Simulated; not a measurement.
Ti5Si3 (P6₃/mcm, No. 193) was calculated with PBE-D3(BJ) (PAW).

Settings: plane-wave cutoff 500 eV, no spin polarisation, scalar-relativistic PAW data made under PBE.

Computed at the level's own relaxed cell.

Q: Give the computed volume per atom, equilibrium lattice constant a and lattice parameter c.

A: 
- volume per atom = 14.83 Å³/atom
- equilibrium lattice constant a = 7.373 Å
- lattice parameter c = 5.042 Å

Static lattice: no zero-point or thermal effects.

The program is a first-principles code.
